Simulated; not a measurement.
Troubleshooting the program: a failed run on the (100) slab of La2O3 (cut from a parent of space group no. 164; 15 atoms in the cell). The aim is a self-consistent single point with DFT, PBE, plane waves, PAW files.

Cell that was meant: a = 3.8349 Å, b = 5.9628 Å, c = 23.0778 Å, α = 90.00°, β = 90.00°, γ = 90.00°.

Part of the input:

```yaml
  occupations:
    method: fermi_dirac
    width: 0.136 eV
  max_iter: 40
  convergence:
    dr2_threshold: 1.0e-22 eV
output:
  forces: true
  eigenvalues: true
```

Output (repeated stretches shortened):

```
SCF iter   1: F=—  HF=-42655.013877 eV  |F-HF|=—  |Δ(HF+E_count)|=         —  Δρ=1.13e-1  dr2=1.02e2  ethr=3.10e-3  ⟨swp⟩=6.7  Hψ=2228  notcnv=0
all-band conjugate gradients solve this SCF's bands
preconditioner: auto → Resta (q_TF=auto, 2.132 Å⁻¹)
   [... lines left out ...]
SCF iter  38: F=—  HF=-42630.850182 eV  |F-HF|=—  |Δ(HF+E_count)|=  1.46e-11  Δρ=4.79e-10  dr2=1.68e-15  ethr=1.00e-12  ⟨swp⟩=1.0  Hψ=1199  notcnv=0
SCF iter  39: F=—  HF=-42630.850182 eV  |F-HF|=—  |Δ(HF+E_count)|=  7.28e-12  Δρ=3.71e-10  dr2=9.97e-16  ethr=1.00e-12  ⟨swp⟩=1.0  Hψ=1319  notcnv=0
SCF iter  40: F=—  HF=-42630.850182 eV  |F-HF|=—  |Δ(HF+E_count)|=  1.46e-11  Δρ=2.20e-10  dr2=6.21e-16  ethr=1.00e-12  ⟨swp⟩=1.0  Hψ=1199  notcnv=0
Error: did not converge after 40 iterations: dr2 = 6.21e-16 (threshold 1.00e-22), under the density mixer `msr1`, which `scf.mixing.algorithm: auto` chose by the deck's other keys (type `scf.mixing.algorithm: msr1` to keep it); raise `scf.max_iter`, which need not help a stalled SCF, or adjust the mixing (`scf.mixing`) or, under a smearing, its width (`scf.occupations.width`, in either direction: another width is another result); this SCF holds its density and magnetisation to the symmetry operations that it keeps, and cannot end on a state that breaks one of them: if the state sought breaks one, re-run with `crystal.symmetry.detect: false`, without [...]
```

**Question.** Find the mistake and give the fix.

**Answer.** The fault is a threshold far tighter than needed, beside a limit on iterations. Each further decade of the residual costs iterations, and near the noise of double precision and of the grids the loop may never get there. To fix it, use a threshold that the task needs. The run ended unconverged after 40 iterations.

The sound input it was made from differs as follows (other fixes are possible):
```diff
-  max_iter: 40
-  convergence:
-    dr2_threshold: 1.0e-22 eV
```

With that input, the run converged in 25 iterations: free energy E − TS (on the zero of these files) -42630.8502 eV; Fermi level (on the code's own zero) 3.02 eV; pressure averaged over the cell with its vacuum 1.89 GPa; largest force (vector length) 2.650 eV/Å (DFT, PBE, plane waves, PAW files).

On the sound input: the starting cell comes from a database of computed structures (which also holds hypothetical and non-ambient phases and stackings), without a prior relaxation at this level. The slab is cut from that crystal, and its faces are unrelaxed. Its lattice was rescaled in the plane by a random factor within 2.5 % of one. Spin polarisation is off, though cut faces can carry moments; the slab shows no gap. The two faces of this cut differ, and no dipole correction was used. Forces in this geometry exceed 1 eV/Å. Without a gap this mesh is coarse (it stands for a supercell whose shortest in-plane vector is 18 Å).

Keys are those of the program.
